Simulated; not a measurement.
Start of a relaxation of InSe on InSe (facing atoms over hollows or bridges):

```
CELL_PARAMETERS angstrom
      4.02908     0.00000     0.00000
     -2.01454     3.48929     0.00000
      0.00000     0.00000    31.86000
ATOMIC_POSITIONS crystal
  Se 0.66667 0.33333 0.28249
  In 0.33333 0.66667 0.32266
  In 0.33333 0.66667 0.41117
  Se 0.66667 0.33333 0.45135
  Se 0.33333 0.66667 0.54865
  In 0.66667 0.33333 0.58883
  In 0.66667 0.33333 0.67734
  Se 0.33333 0.66667 0.71751
```

Calculation: PBE (plane waves to 420 eV, PAW). Scalar-relativistic, without spin–orbit coupling. Its k-point mesh 9×9×1, Fermi–Dirac width 0.01 eV. A dipole correction is on.

Without a dispersion term the force test is met over a range of spacings. Held fixed: the whole cell; free forces relaxed under 0.012 eV/Å.

### Question
What does it relax into, and how much energy is released?

### Answer
The energy falls by 0.044 eV, and the end has space group P-3m1, which the start had and the run cannot lower; the largest move of an atom within the cell is 0.495 Å (Se8).

```
CELL_PARAMETERS angstrom
      4.02908     0.00000     0.00000
     -2.01454     3.48929     0.00000
      0.00000     0.00000    31.86000
ATOMIC_POSITIONS crystal
  Se 0.66667 0.33333 0.26694
  In 0.33333 0.66667 0.30789
  In 0.33333 0.66667 0.39645
  Se 0.66667 0.33333 0.43740
  Se 0.33333 0.66667 0.56260
  In 0.66667 0.33333 0.60355
  In 0.66667 0.33333 0.69211
  Se 0.33333 0.66667 0.73306
```
